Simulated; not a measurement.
We consider BeF₂ (P3₁21, No. 152), described by PBE-D4 (plane waves, PAW).

Run with plane-wave cutoff 500 eV, scalar-relativistic PAW data made under PBE.

Computed at the level's own relaxed cell.

Task: What does this level give for the volume per atom, lattice constant a and lattice parameter c?

Result: 
* **volume per atom**: 11.30 Å³/atom
* **lattice constant a**: 4.749 Å
* **lattice parameter c**: 5.205 Å

Static lattice: no zero-point or thermal effects.

Cost on a shared machine: around 5 core-minutes (rough).
